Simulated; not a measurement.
The reference is BeTe in the zinc blende structure (space group F-43m, No. 216; a = 5.554 Å). Axes: x, y, z lie along the cube axes.

The values are results of an electronic-structure code, LDA, PAW, cutoff 420 eV, scalar-relativistic without spin-orbit coupling, not measurements.

Strains are applied to the cell, with its other strains held at zero, and any free atomic positions relax.

One change was made to it. Results:

The electron mass (at X) stays close to 1.3 mₑ along k and 0.24 mₑ across; the energy rises by 1.6 meV/atom.

Which change produced these results?
(A) uniaxial strain ε_zz = −2.00 %
(B) uniaxial strain ε_zz = −1.50 %
(C) uniaxial strain ε_zz = +0.50 %
(D) uniaxial strain ε_zz = +2.50 %

B, uniaxial strain ε_zz = −1.50 %. The size of the energy rise decides. The electron mass hardly tells these strains apart: uniaxial strain ε_zz = +2.50 % gives 1.4 mₑ along k, 0.25 mₑ across (at X); uniaxial strain ε_zz = −2.00 % gives 1.3 mₑ along k, 0.25 mₑ across (at X); uniaxial strain ε_zz = +0.50 % gives 1.3 mₑ along k, 0.25 mₑ across (at X).

With Te present, leaving out spin-orbit coupling can change the band edges. The levels and masses belong to the bands next to the band gap. Effective masses come from finite differences of ±0.01 Å⁻¹. Along k means along the line from Γ to the band edge. No phonon test of stability was made.
